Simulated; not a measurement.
# CdSe, response to strain

Consider CdSe in the zinc blende structure (space group F-43m, No. 216; a = 6.1333 Å). Axes: x, y, z lie along the cube axes.

Strains are applied to the cell and any free atomic positions relax; under biaxial strain the out-of-plane vector relaxes too.

Level of theory: r2SCAN/PAW, spin-orbit coupling left out, earlier PAW set.

Notes on the quantities. energy relative to the base: free energy F; electron mass: principal values.

| change | energy relative to the base | band gap | electron mass |
|---|---|---|---|
| base | 0 meV/atom | 1.03 eV | 0.093 mₑ (at Γ) |
| biaxial strain −2.06 %, plane normal [001], relaxed out of plane | +3.4 meV/atom | 1.00 eV | 0.091, 0.091, 0.098 mₑ (at Γ) |
| biaxial strain −2.42 %, plane normal [110], relaxed out of plane | +7.9 meV/atom | 0.98 eV | 0.093, 0.093, 0.098 mₑ (at Γ) |
| biaxial strain +0.57 %, plane normal [110], relaxed out of plane | +0.4 meV/atom | 0.99 eV | 0.092 mₑ (at Γ) |
| biaxial strain +0.71 %, plane normal [110], relaxed out of plane | +0.7 meV/atom | 0.98 eV | 0.092 mₑ (at Γ) |
| biaxial strain +0.36 %, plane normal [111], relaxed out of plane | +0.2 meV/atom | 1.01 eV | 0.092 mₑ (at Γ) |
| isotropic strain −1.38 % | +8.4 meV/atom | 1.13 eV | 0.097 mₑ (at Γ) |
| isotropic strain −0.61 % | +1.6 meV/atom | 1.07 eV | 0.095 mₑ (at Γ) |
| uniaxial strain ε_xx = +0.28 % | 0.0 meV/atom | 1.02 eV | 0.092 mₑ (at Γ) |
| tensor shear ε_xz = +1.27 % | +1.3 meV/atom | 0.97 eV | 0.093 mₑ (at Γ) |

A biaxial case was relaxed in a doubled cell and then solved in the primitive one. Masses are band curvatures over ±0.01 Å⁻¹ around the edge. One number stands for values within 4 % of each other. Stability against distortions was not tested.
